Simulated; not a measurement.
Ge (Fd-3m) (unnamed code without spin-orbit coupling). The PBE cell:

```yaml
crystal:
  lattice:
    - [0.00000, 2.88120, 2.88120]
    - [2.88120, 0.00000, 2.88120]
    - [2.88120, 2.88120, 0.00000]
  atoms:
    - { symbol: Ge, position: [0.50000, 0.50000, 0.50000] }
    - { symbol: Ge, position: [0.75000, 0.75000, 0.75000] }
```

### Question
PBE resolves no band gap here. What does HSE06 give in the smaller cell relaxed with PBEsol (2.838 Å in place of 2.881 Å in the lattice vectors)?

### Answer
HSE06: band gap 0.77 eV, conductivity mass of the electrons 0.121 mₑ (cell relaxed with PBEsol). Part of the change in gap comes from the smaller cell, since germanium's gap at Γ widens under compression. If the better level is right, the cheaper fails in kind, and carrier masses and densities can't be taken from it.

The comparison is between levels of theory, not with measurement.
